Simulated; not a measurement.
Surface energy of the (20-21) surface of hcp Sc in its 1x1 cell, outermost plane spacing 0.23 Å in the ideal cut, worked from total energies, which count from the potentials' own zero.

These are PBE (plane waves to 420 eV, PAW) values and carry that method's errors.

Set-up: 16 atoms, 9.9 Å thick at the start (thin: gaps and levels are the slab's own); mesh 11x4x1; 0.1 eV smearing; dipole correction on; all atoms relaxed; held to the part of the start's symmetry that mesh and held atoms allow; no spin, no spin-orbit, no U.

| quantity | value |
|---|---|
| slab, Sc16 | -34167.4842 eV |
| bulk cell, Sc2, on the slab's in-plane mesh | -4271.6210 eV |
| area of one face | 35.599 Å² |

Problem. What surface energy follows, as the mean over the slab's two faces?

Solution. the slab holds N = 8 bulk cells, so E(slab) − N·E(bulk) = 5.484 eV. Divided by 2A = 71.20 Å² this is 77.0 meV/Å², and with 1 eV/Å² = 16.02 J/m², γ = 1.23 J/m².
